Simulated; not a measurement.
Given:

```yaml
crystal:
  lattice:
    - [3.60598, 0.00000, 0.00000]
    - [0.00000, 5.09962, 0.00000]
    - [1.80299, 2.54981, 1.82130]
  atoms:
    - { symbol: Ge, position: [0.00000, 0.00000, 0.00000] }
    - { symbol: W, position: [0.00000, 0.50000, 0.00000] }
```

No spin polarisation.

Method: Kohn–Sham DFT with the r2SCAN functional, run with PAW and 500 eV plane waves, spin-orbit coupling left out. Settings: 16×16×16 k-points, 0.05 eV Fermi–Dirac smearing.

Question: Predict the band gap, pressure and space group.

Answer: The band gap comes out as zero, the pressure comes out as 0.5 GPa and the space group is Immm (No. 71).

No symmetry-breaking start was tried, so stability is untested.
